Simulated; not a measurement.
# CrCuO2, response to strain

Start from CrCuO2 (space group R-3m, No. 166; a = 3.013 Å, c = 17.112 Å (hexagonal axes); ferromagnetic). Axes: x lies along a and z along c of the hexagonal cell.

Strains are applied to the cell and any free atomic positions relax; under biaxial strain the out-of-plane vector relaxes too.

All numbers come from DFT with PBE, PAW potentials and a 420 eV plane-wave cutoff, without spin-orbit coupling.

Notes on the quantities. energy relative to the base: free energy F.

```tsv
case	smallest direct gap	band gap	energy relative to the base
base	1.29 eV	1.08 eV	0 meV/atom
biaxial strain −2.79 %, plane normal [001], relaxed out of plane	1.17 eV	…	+14 meV/atom
biaxial strain −1.86 %, plane normal [001], relaxed out of plane	…	1.06 eV	+6.0 meV/atom
isotropic strain −1.36 %	1.34 eV	1.07 eV	…
isotropic strain +5.17 %	1.13 eV	0.90 eV	+119 meV/atom
uniaxial strain ε_xx = −2.11 %	1.27 eV	1.07 eV	…
uniaxial strain ε_yy = −2.57 %	1.27 eV	1.06 eV	+5.6 meV/atom
tensor shear ε_xy = −2.06 %	1.27 eV	1.02 eV	+4.7 meV/atom
```

Problem. What belongs in the blanks?

Solution. 
- biaxial strain −2.79 %, plane normal [001], relaxed out of plane, band gap: 0.97 eV
- biaxial strain −1.86 %, plane normal [001], relaxed out of plane, smallest direct gap: 1.21 eV
- isotropic strain −1.36 %, energy relative to the base: +10 meV/atom
- uniaxial strain ε_xx = −2.11 %, energy relative to the base: +3.8 meV/atom

No phonon test of stability was made. No Hubbard U is applied and the magnetic state is the run's own (CrCuO2 ferromagnetic); small cells can't hold the antiferromagnetic order that many such compounds have, so gaps and moments can be off. A gap here joins edges of opposite spin (a spin-flip gap).
